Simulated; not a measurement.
# Worked example: self-consistent single point of HfB2 (P6mm, 3 atoms in the cell) in the unnamed code

Method: PBE, PAW files (plane waves; the unnamed code).

The input file:

Unnamed-code input:
```yaml
crystal:
  lattice:
    - [1.574710, -2.727478, 0.000000]
    - [1.574710, 2.727478, 0.000000]
    - [0.000000, 0.000000, 3.490440]
  atoms:
    - { symbol: Hf, position: [0.000000, 0.000000, 0.014325] }
    - { symbol: B, position: [0.333333, 0.666667, 0.500000] }
    - { symbol: B, position: [0.666667, 0.333333, 0.500000] }
basis:
  ecutwfc: 420.0 eV
kpoints:
  mp_grid:
    grid: [12, 12, 10]
hamiltonian:
  xc: pbe
  pseudopotentials:
    paw: { folder: ./paw }
    kind: paw
scf:
  occupations:
    method: gaussian
    width: 0.1 eV
output:
  forces: true
  eigenvalues: true
  stress: true
```

Output, abridged:

```
WARN the atoms were moved onto the symmetric positions of the space group found under crystal.symmetry.tolerance 1.0e-5 (fractional …
WARN dft: RAYON_NUM_THREADS=1 ignored (pool sized by the plan → 1); use --threads N
Pseudopotentials: kind: paw
Pseudopotential: Hf, paw, valence charge 26
Pseudopotential: B, paw, valence charge 3
Crystal: 3 atoms, lattice volume = 29.983 Å³
Basis set: ecut = 420 eV, 563 PW (Γ), exchange–correlation on 48×48×48 points (8 copies of the dense FFT grid, shifted against one another)
Bands: 20, of which v1, the nominal top of the filled ones, is band 16 counted from 1 (15 counted from 0)
Symmetry: 12 space group operations
Space group: P6mm (ITA 183), of the structure as read, at distance tolerance 3.1e-5 Å
k-points: 114 of 1440 (time reversal used)
Initial density: superposition of atomic densities (chi_scale 0.1, normalization cell, long waves kept (reshape's long-wave potential 0.00 eV rms))
Initial wavefunctions: pseudopotential atomic-orbital guess
Eigensolver: davidson
Functional: x = pbe(κ = 0.804, μ = 0.2195149727645171), c = pbe(β = 0.06672455060314922)
SCF iter   1: F=—  HF=-16037.726728 eV  |F-HF|=—  |Δ(HF+E_count)|=         —  Δρ=6.64e-2  dr2=2.14e0  ethr=3.10e-3  ⟨swp⟩=4.7  Hψ=9173  notcnv=0
all-band conjugate gradients solve this SCF's bands
preconditioner: auto → none
SCF iter   2: F=—  HF=-16037.248578 eV  |F-HF|=—  |Δ(HF+E_count)|=   4.78e-1  Δρ=3.56e-2  dr2=6.24e-1  ethr=3.10e-3  ⟨swp⟩=3.0  Hψ=4896  notcnv=0  defer=1
SCF iter   3: F=—  HF=-16037.104864 eV  |F-HF|=—  |Δ(HF+E_count)|=   1.44e-1  Δρ=1.11e-2  dr2=2.39e-2  ethr=1.95e-3  ⟨swp⟩=2.3  Hψ=4731  notcnv=0  defer=1
SCF iter   4: F=—  HF=-16037.040635 eV  |F-HF|=—  |Δ(HF+E_count)|=   6.42e-2  Δρ=3.22e-3  dr2=1.53e-3  ethr=7.46e-5  ⟨swp⟩=2.6  Hψ=5161  notcnv=0  defer=1
SCF iter   5: F=—  HF=-16037.043957 eV  |F-HF|=—  |Δ(HF+E_count)|=   3.32e-3  Δρ=1.04e-3  dr2=3.59e-4  ethr=4.80e-6  ⟨swp⟩=2.0  Hψ=4225  notcnv=0  defer=1
SCF iter   6: F=—  HF=-16037.043710 eV  |F-HF|=—  |Δ(HF+E_count)|=   2.48e-4  Δρ=1.97e-4  dr2=1.69e-5  ethr=1.12e-6  ⟨swp⟩=2.0  Hψ=4104  notcnv=0  defer=1
SCF iter   7: F=—  HF=-16037.043698 eV  |F-HF|=—  |Δ(HF+E_count)|=   1.12e-5  Δρ=5.66e-5  dr2=8.64e-7  ethr=5.29e-8  ⟨swp⟩=2.1  Hψ=4013  notcnv=0  defer=1
SCF iter   8: F=-16037.043698 eV  HF=-16037.043698 eV  |F-HF|=8.03e-8  |Δ(HF+E_count)|=   2.71e-7  Δρ=1.53e-5  dr2=9.29e-8  ethr=3.13e-10  ⟨swp⟩=7.2  Hψ=12347  notcnv=0
SCF 1 converged in 8 iterations: F = -16037.043698 eV  dr2 = 9.29e-8
SCF converged after 8 iterations
Free energy (F): -16037.043698 eV
Harris-Foulkes:  -16037.043698 eV  (|F-HF|=8.03e-8)
Internal energy: -16037.041766 eV  (E = F + TS)
E sigma→0 (E₀):  -16037.042732 eV
Entropy (-TS):   -0.001932 eV (-0.644 meV/atom)
Fermi energy:    19.160627 eV
--- Per-component energies (eV) ---
  E_band       = 79.920836
  E_kinetic    = 510.337787
  E_local      = -6541.170884  (includes V_loc(G=0)·N_el)
  E_nonlocal   = 75.114077
  E_hartree    = 3218.313926
  E_xc         = -334.288647
  E_vxc        = -335.090414  (∫ρ·V_xc dr)
  E_paw        = -7854.419769  (= ΣΔE_a)
  E_vpaw       = -65.877139  (= ΣTr[D̂ρ^β])
  E_aug_tail   = 0.000095  (compensation charges beyond the density's cutoff)
  E_ewald      = -5110.928350
  E_smearing   = -0.001932  (= −TS)
  E_closure    = -0.000000  (closes the sum)
  Σ components = -16037.043698   (vs F -16037.043698, Δ=0.00e0)
--- Forces (eV/Å), atoms counted from 1 ---
  atom   1  Hf     0.00000000     0.00000000    -0.75640462
  atom   2  B      0.00000000     0.00000000     0.37820569
  atom   3  B      0.00000000     0.00000000     0.37820569
  max |Σ_I F_I| component: 6.76e-6 eV/Å
--- Stress (GPa, compression-positive) ---
       -0.756889       0.000000       0.000000
        0.000000      -0.756889       0.000000
        0.000000       0.000000      -0.322715
  P = ⅓ Tr σ = -0.6122 GPa (-6.122 kbar)
  The stress holds the Pulay correction. Without it, at fixed plane waves, as pw.x and ABINIT print it: P = -0.7485 GPa
--- Band table (eV; the first three rows and the last of 114) ---
  k-point 0: bands = ["-42.8391", "-11.6722", "-11.1999", "-11.1999", "5.3087", "7.2116", "7.2315", "7.2431", "7.2431", "7.2466", "7.2466", "7.3383", "15.8273", "16.1040", "16.1040", "16.4666", "22.8928", "22.8928", "23.6042", "23.6042"]
  k-point 1: bands = ["-42.8384", "-11.6982", "-11.1980", "-11.1980", "5.4641", "7.2102", "7.2314", "7.2446", "7.2446", "7.2450", "7.2450", "7.3383", "14.8277", "16.2053", "16.2053", "17.4102", "21.9315", "21.9315", "23.2714", "23.2714"]
  k-point 2: bands = ["-42.8368", "-11.7655", "-11.1931", "-11.1931", "5.9064", "7.2075", "7.2314", "7.2394", "7.2394", "7.2502", "7.2502", "7.3384", "13.5329", "16.5023", "16.5023", "18.5846", "20.8227", "20.8227", "22.4381", "22.4381"]
  k-point 113: bands = ["-42.7800", "-11.7468", "-11.6780", "-11.6780", "7.2250", "7.2250", "7.2374", "7.2396", "7.2396", "7.2595", "7.3131", "9.9400", "9.9400", "13.5202", "15.8420", "15.8420", "23.3971", "24.3443", "25.7346", "25.7346"]
```

The run converged in 8 iterations.

The starting cell has typed, rounded lattice constants, without a prior relaxation at this level. Its lattice was rescaled by up to half a per cent. One atom was moved a little off its site on purpose. Spin-orbit coupling is off. The unnamed code's pressure includes its estimate of the finite-basis (Pulay) stress.
